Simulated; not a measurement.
The starting structures come from a database of crystals and need not be the phases stable at ambient conditions.

Inside the gap of an insulator the Bloch states are evanescent, with a wavenumber k + iκ along the transport direction.

```
CELL_PARAMETERS angstrom
      7.93345     0.00000     0.00000
      0.00000     9.83336     0.00000
      2.64448    -4.91668     2.83865
ATOMIC_POSITIONS crystal
  La 0.50000 0.00000 0.00000
  Sc 0.95125 0.09750 0.64625
  Sc 0.04875 0.45125 0.35375
  Sc 0.50000 0.45125 0.00000
  B  0.00000 0.00000 0.00000
  B  0.55073 0.89854 0.34781
  B  0.44927 0.55073 0.65219
  B  0.00000 0.55073 0.00000
  O  0.14021 0.71959 0.57939
  O  0.85979 0.14020 0.42062
  O  0.00000 0.14020 0.00000
  O  0.58934 0.41067 0.23200
  O  0.00000 0.41067 0.00000
  O  0.41067 0.17867 0.76801
  O  0.46926 0.40523 0.63852
  O  0.87449 0.82806 0.42283
  O  0.70255 0.76671 0.93865
  O  0.12551 0.40523 0.57717
  O  0.29745 0.82806 0.06135
  O  0.53074 0.76671 0.36148
```

Space group of this cell: R32. The cell is taken as given; by r2SCAN its mean pressure is 0.8 GPa.

Transport runs along the normal of the first two printed cell vectors, the (100) plane of the conventional cell.

The gap is the functional's own, uncorrected, and κ follows it; spin-orbit coupling is left out. Mid-gap values are interpolated between the computed energies.

**Question.** State the band gap and the smallest decay constant κ at mid-gap according to r2SCAN run with an electronic-structure code.

**Answer.** Gap 4.93 eV on a 10×10×10 mesh; κ = 0.457 1/Å, at the zone centre.
